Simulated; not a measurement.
End structure of the (101) surface of anatase TiO2 in its 1x1 cell (cut with top plane O, bottom plane O), outermost plane spacing 0.73 Å in the ideal cut:

```yaml
crystal:
  lattice:
    - [3.79876, 0.00000, 0.00000]
    - [1.89938, 5.20899, 0.00000]
    - [0.00000, 0.00000, 29.00000]
  atoms:
    - { symbol: O, position: [0.27977, 0.44052, 0.27708] }
    - { symbol: Ti, position: [0.12577, 0.74853, 0.30792] }
    - { symbol: O, position: [0.57473, 0.85056, 0.30003] }
    - { symbol: O, position: [0.93388, 0.13226, 0.32510] }
    - { symbol: Ti, position: [0.39535, 0.20928, 0.32531] }
    - { symbol: O, position: [0.21787, 0.56429, 0.35959] }
    - { symbol: O, position: [0.43391, 0.13206, 0.39742] }
    - { symbol: Ti, position: [0.26483, 0.47024, 0.42798] }
    - { symbol: O, position: [0.72377, 0.55235, 0.43011] }
    - { symbol: O, position: [0.07958, 0.84074, 0.44822] }
    - { symbol: Ti, position: [0.54051, 0.91888, 0.45033] }
    - { symbol: O, position: [0.36822, 0.26344, 0.48038] }
    - { symbol: O, position: [0.57976, 0.84050, 0.51962] }
    - { symbol: Ti, position: [0.40748, 0.18505, 0.54967] }
    - { symbol: O, position: [0.86841, 0.26319, 0.55178] }
    - { symbol: O, position: [0.22423, 0.55158, 0.56989] }
    - { symbol: Ti, position: [0.68318, 0.63369, 0.57202] }
    - { symbol: O, position: [0.51410, 0.97187, 0.60258] }
    - { symbol: O, position: [0.73020, 0.53965, 0.64041] }
    - { symbol: Ti, position: [0.55270, 0.89465, 0.67469] }
    - { symbol: O, position: [0.01419, 0.97168, 0.67490] }
    - { symbol: O, position: [0.37334, 0.25337, 0.69997] }
    - { symbol: Ti, position: [0.82232, 0.35540, 0.69208] }
    - { symbol: O, position: [0.66831, 0.66341, 0.72292] }
```

Slab: 24 atoms, O16Ti8, 13.0 Å thick at the start; k 4x3x1, smearing 0.025 eV, dipole-corrected; single point; on the structure that PBE left under its start's symmetry; no spin, no spin-orbit, no U.

Problem. What gap of the slab on its k-mesh does HSE06, at the PBE geometry give?

Solution. 3.88 eV

Problem. Estimate the electron affinity (the ionisation potential less the bulk band gap) that HSE06, at the PBE geometry returns for this input.

Solution. 4.92 eV

Problem. What is the computed ionisation potential (bulk valence edge below the top vacuum level) (HSE06, at the PBE geometry)?

Solution. 8.53 eV

Problem. Estimate the highest filled level below the top vacuum level that HSE06, at the PBE geometry returns for this input.

Solution. 8.50 eV
